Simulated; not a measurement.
The (10-10) surface of wurtzite ZnO in its 1x1 cell (cut with top plane O + Zn, bottom plane O + Zn), outermost plane spacing 0.95 Å in the ideal cut

Calculation: PBE (plane waves to 420 eV, PAW).

Slab: 24 atoms, O12Zn12, 15.1 Å thick at the start; k 8x5x1, smearing 0.025 eV, dipole-corrected; all atoms relaxed; held to the start's symmetry, so lower structures may exist; no spin, no spin-orbit, no U.

```yaml
surface energy (mean of both faces): 0.85 J/m²
surface_energy_before_relaxation: 1.19 J/m²
ionisation potential (bulk valence edge below the top vacuum level): 6.05 eV
electron affinity (the ionisation potential less the bulk band gap): 5.31 eV
energy_released_by_relaxation: 0.75 eV
cost: about 14 core-minutes (a rough figure)
```
